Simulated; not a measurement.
Defect migration in fcc Al: Zr-vacancy pair (Zr on one host Al site, one Al site vacant), neutral cell. The step: Zr and the vacancy change places (Zr-vacancy distance between ideal sites 2.86 Å throughout); the atom moves 2.73 Å along (0.00, 0.48, 0.48) of the unit cell; the moving atom starts with neighbours 4 Al at 2.88, 2 Al at 2.89, 4 Al at 2.91, Al at 2.93 Å and ends with 4 Al at 2.88, 2 Al at 2.89, 4 Al at 2.91, Al at 2.93 Å. A PBE band (plane-wave PAW, a 3×3×3 k-point mesh shifted by half a step, 32 host sites, 39 SCF runs with any check of the saddle's order, static, no finite-size correction) gives a forward barrier of 1.08 eV. The program found a first-order saddle point. Forms of the defect that were not tried may lie lower.

Single points at the band's start and saddle point can refine it. Rough cost of one point, in units of the band's mean SCF on the same machine:

```tsv
Level	Cost of one point
PBE, a 5×5×5 k-point mesh shifted by half a step	about 4
r2SCAN at 500 eV, a 3×3×3 k-point mesh shifted by half a step	about 2
```

**Question.** Which of these move the barrier by more than 0.1 eV, and how far does each move it?

**Answer.** PBE, a 5×5×5 k-point mesh shifted by half a step: -0.08 eV; r2SCAN at 500 eV, a 3×3×3 k-point mesh shifted by half a step: +0.13 eV. Each functional is compared with PBE at the same k-points.

The program is a quantum-chemistry and plane-wave code.
